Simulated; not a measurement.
Effect of biaxial strain −1.99 %, plane normal [001], relaxed out of plane on CdGeAs2

The parent structure is CdGeAs$_{2}$ in the chalcopyrite structure (space group I-42d, No. 122; a = 6.047 Å, c = 11.490 Å). Axes: x, y, z lie along a, b, c of the conventional cell.

The change: biaxial strain −1.99 %, plane normal [001], relaxed out of plane (Cartesian); in-plane vectors clamped, the third vector and the atoms free.

Level of theory: PBE/PAW, no spin-orbit coupling. Settings: 8×8×8 k-points, 0.05 eV Fermi–Dirac smearing.

- Volume per atom: 25.80 Å³ (base 26.26 Å³)
- Space group: I-42d (No. 122) (base I-42d (No. 122))
- Energy relative to the base (free energy F): +4.9 meV/atom
- Pressure (mean of the normal stresses, compression positive): 1.0 GPa (base 0.0 GPa)
- Band gap: zero (base: below 0.12 eV, the smallest separation on the k-mesh; its conduction band falls away from Γ in the plane, so the true gap is smaller and may be zero)
- Out-of-plane strain: +2.26 % (rough)
- Mean in-plane stress (compression positive): +1.5 GPa (rough)

Without a gap, meshes like the base's 8×8×8 leave anisotropic stresses uncertain by several tenths of a GPa, and small strain energies with them. Whether these cells are dynamically stable was not tested. All final runs are without spin polarisation. Gaps under 0.05 eV, about the width of the smearing, are given as zero. The zero or small gap of CdGeAs2 can change with the level of theory.
